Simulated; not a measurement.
Start of a relaxation of (Ru,Ti) alloy cell Ru3Ti (hexagonal close-packed start), prepared with a machine-learned potential:

```xyz
32
Lattice="1.3877 -7.1376 -4.3944 -1.4040 7.1963 -4.4965 6.7953 2.3226 4.4422" Properties=species:S:1:pos:R:3 pbc="T T T"
Ti     1.3554    -0.5379    -3.4299
Ru    -0.0187     1.6025    -3.3745
Ru     1.3995    -5.7205    -3.2353
Ti     2.5642     6.5145    -3.1984
Ru     2.7607     1.6455    -3.2834
Ru     2.7375     1.7206     1.0502
Ti     1.3546     3.8239    -3.3105
Ru     2.6840    -3.1590    -3.3541
Ru     0.0866     6.3683    -3.4958
Ti     6.8768    -0.8778     1.3857
Ru     5.5071     1.4481     0.9948
Ru     4.1156     4.0903    -3.4367
Ru     4.0420     4.0186     1.2538
Ru     4.1492    -0.7702    -3.3138
Ru     5.4420     6.3027     1.0163
Ru     5.3584     1.6392    -3.3646
Ti     2.8278    -1.6999    -1.2568
Ru     1.3993     0.7841    -1.1272
Ru     1.4330     0.8633    -5.6297
Ru     3.9538     5.5278    -1.0959
Ru     4.0109     0.7642    -1.0661
Ru     4.0018     0.7677    -5.5610
Ru     2.7236     3.2439    -1.1584
Ru     4.1403    -3.9733    -1.0358
Ru     2.5424    -1.6632    -5.4910
Ru     0.0172     3.2092    -5.5725
Ru     6.7670     0.7548     3.3881
Ti     5.3087     3.3063    -1.0228
Ru     6.8027    -4.1125    -1.1621
Ru     5.4780    -1.4705    -0.9407
Ti     1.3137    -4.2554    -5.4230
Ti     6.7331     0.7497    -1.4305
```

All values below come from PBE (plane waves to 420 eV, PAW). Spin–orbit coupling is left out; the runs are not spin-polarised. Its k-point mesh 5×5×5, Fermi–Dirac width 0.05 eV.

Held fixed: nothing of the cell; free forces relaxed under 0.03 eV/Å.

Question: What does it relax into, and how much energy is released?

Answer: The energy falls by 1.068 eV, and the end has space group P1.

```xyz
32
Lattice="1.3601 -7.1448 -4.3873 -1.3562 7.1689 -4.4267 6.8317 2.3813 4.3978" Properties=species:S:1:pos:R:3 pbc="T T T"
Ti     1.3252    -0.6172    -3.4263
Ru    -0.0606     1.6440    -3.2705
Ru     1.3477    -5.6127    -3.2702
Ti     2.6904     6.4437    -3.2781
Ru     2.7901     1.6124    -3.2890
Ru     2.7106     1.6223     1.0436
Ti     1.3346     3.9029    -3.2768
Ru     2.7277    -3.1479    -3.2951
Ru     0.0637     6.3759    -3.3511
Ti     6.8473    -0.8302     1.3155
Ru     5.5180     1.5757     1.1230
Ru     4.1019     3.9847    -3.3886
Ru     4.0911     3.9943     1.1701
Ru     4.1335    -0.7390    -3.2978
Ru     5.4636     6.3492     1.0000
Ru     5.4373     1.6404    -3.3508
Ti     2.7477    -1.6152    -1.2389
Ru     1.4470     0.7460    -1.1076
Ru     1.4357     0.8655    -5.5632
Ru     4.0458     5.5677    -1.0765
Ru     4.1017     0.8352    -1.1148
Ru     4.0835     0.7955    -5.5397
Ru     2.7418     3.1931    -1.1175
Ru     4.1070    -4.0017    -1.0888
Ru     2.6792    -1.5343    -5.4237
Ru     0.0137     3.2180    -5.4945
Ru     6.8183     0.7959     3.3947
Ti     5.4393     3.3031    -1.0980
Ru     6.8188    -4.0078    -1.1248
Ru     5.5149    -1.6003    -1.1147
Ti     1.4594    -4.1670    -5.3756
Ti     6.7495     0.7250    -1.3084
```
